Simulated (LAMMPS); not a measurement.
Melts of Au (fcc) with 50 % of Au sites Pt cooled to 300 K at several rates.

Method: classical MD, pair style eam, the elements' _u3.eam files (universal-3 set of Foiles, Baskes and Daw), run in LAMMPS.

```tsv
cooling rate (K/s)	energy above the crystal	state	density	coordination number of Au by Pt	rough cost
1e+12	0.020 eV/atom	crystallised	20.2 g/cm³ (one sample)	5.79 (counted to 3.42 Å)	60 core-minutes
1e+13	0.068 eV/atom	glass	20.0 g/cm³ (one sample)	6.14 (counted to 3.66 Å)	13 core-minutes
1e+14	0.073 eV/atom	glass	19.9 g/cm³ (one sample)	6.20 (counted to 3.66 Å)	4 core-minutes
```

Costs are rough and include melting and analysis.

Caution (row 1e+12): the cell keeps the atom count and shape of the starting crystal, which eases freezing.
